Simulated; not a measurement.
# Computed paths: Pd vacancy in InPd (Pm-3m), neutral cell

Defect migration in InPd (Pm-3m): Pd vacancy, neutral cell. The numbers are results of PBE, PAW (plane waves to 420 eV), not measurements.

Cell of 36 host sites held at the relaxed PBE lattice; a 2×2×3 k-point mesh shifted by half a step; Fermi-Dirac width 0.10 eV, spin-restricted; finite-size errors left in. Energies are static. Forms of the defect that were not tried may lie lower.

Barriers: single points on a 3×3×4 k-point mesh shifted by half a step at the bands' geometries.

| Route | Start site over the lowest site run (eV) | Hop (Å) | Forward barrier (eV) | Backward barrier (eV) | Neighbours at the start | Neighbours at the saddle | Saddle order | Forward, on the band's own sampling (eV) |
|---|---|---|---|---|---|---|---|---|
| a nearby Pd atom hops onto the vacant site | 0.00 | 3.35 | 1.54 | 1.54 | 8 In at 2.86; Pd at 3.26, 2 Pd at 3.31, 2 Pd at 3.32 Å | 4 In at 2.59 Å | not checked, on a symmetry element | 1.52 |

Paths come from climbing-image nudged elastic band runs.  A band can be held on a symmetry element, so unchecked saddle points there may be too high.
